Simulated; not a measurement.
# Response to strain in P

Base system: P (space group Cmce, No. 64; a = 3.351 Å, b = 9.888 Å, c = 3.819 Å; layered, stacked along the Cartesian y axis; relaxed with 0.1 eV smearing). This is the black phosphorus structure, but at this level it relaxes from a starting cell with b = 10.478 Å and c = 4.376 Å to a much denser one with overlapping bands. Real black phosphorus is a semiconductor with a longer c, so the responses below are those of the compressed, metallic cell. Axes: x, y, z lie along a, b, c of the conventional cell.

Strains are applied to the cell and any free atomic positions relax; under biaxial strain the out-of-plane vector relaxes too.

Computed with DFT with PBEsol-D3(BJ), PAW potentials and a 420 eV plane-wave cutoff, spin-orbit coupling left out, earlier PAW set.

Notes on the quantities. pressure: mean of the normal stresses, compression positive; energy relative to the base: free energy F.

| change | largest internal atomic displacement | pressure | energy relative to the base | shortest interatomic distance |
|---|---|---|---|---|
| base | – | 0.0 GPa | 0 meV/atom | 2.235 Å |
| biaxial strain +2.19 %, plane normal [001], relaxed out of plane | – | -2.0 GPa | – | 2.250 Å |
| isotropic strain −3.81 % | … | … | +38 meV/atom | 2.217 Å |
| uniaxial strain ε_yy = −1.34 % | 0.011 Å | 0.7 GPa | +1.0 meV/atom | 2.236 Å |
| tensor shear ε_xy = +3.14 % | 0.079 Å | -0.1 GPa | +3.5 meV/atom | … |
| tensor shear ε_yz = +1.96 % | 0.039 Å | 0.1 GPa | +1.6 meV/atom | 2.236 Å |

Question: What belongs in the blanks?

Answer: 
- isotropic strain −3.81 %, largest internal atomic displacement: 0.067 Å
- isotropic strain −3.81 %, pressure: 7.5 GPa
- tensor shear ε_xy = +3.14 %, shortest interatomic distance: 2.239 Å

Whether these cells are dynamically stable was not tested.
